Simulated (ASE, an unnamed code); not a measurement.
Si2Ni, cell Si64Ni32, held well above this temperature first [in the CHGNet run: it was liquid; mean temperature 1361 K (target 1370 K); density 4.32 g/cm³, volume +11 % from the start crystal's; mean pressure 0.5 GPa against a target of 0], 1370 K. 6 frames were taken from MD with the machine-learned potential CHGNet 0.3.0 (ASE) and computed both with PBE in the unnamed code and with the machine-learned potential CHGNet 0.3.0.

- plane-wave cutoff = 420 eV
- k-points = one point, (1/4, 1/4, 1/4)
- Fermi-Dirac width = 0.118 eV
- spin = not polarised; no spin-orbit coupling

The cell was prepared with CHGNet: melt: 640 steps of 2.0 fs, 2159 K, NVT (Langevin); cool: 240 steps of 2.0 fs, 2159 to 1460 K, NVT (Langevin); cool: 320 steps of 2.0 fs, 1460 to 1370 K, Langevin with a Berendsen-type barostat every 10 steps; settle: 640 steps of 2.0 fs, 1370 K, Langevin with a Berendsen-type barostat every 10 steps; hold: 300 steps, 1370 K, NVT (Langevin) at the mean cell. Atoms moved only 3.1 Å² (mean square) in the hot stage, so mixing may be incomplete. Local magnetic moments are left out. On the run's last frame a denser k-mesh moved the forces by 0.054 eV/Å rms, the static pressure by 0.00 GPa and the free energy by 1 meV/atom, which is about how far such values are converged.

Question: Is the potential accurate for this state? Give its errors.

Answer: 
```
Quantity                                                 Result
--------------------------------------  -----------------------
rms force component in DFT                            0.99 eV/Å
rms force difference, CHGNet less DFT                0.300 eV/Å
relative force difference                                  30 %
slope of CHGNet against DFT forces                         0.93
rms difference of relative energies                8.0 meV/atom
spread of DFT energies over the frames             9.3 meV/atom
static pressure, CHGNet less DFT                      -3.17 GPa
force difference by element             Ni 0.278, Si 0.310 eV/Å
```
Forces are off by 30 % of their rms size. The potential was trained on another code's PBE and PBE+U relaxation paths of database crystals (MPtrj), so part of the difference is that of settings: a denser k-mesh moves the DFT forces of one frame by 0.054 eV/Å rms and its pressure by 0.00 GPa.
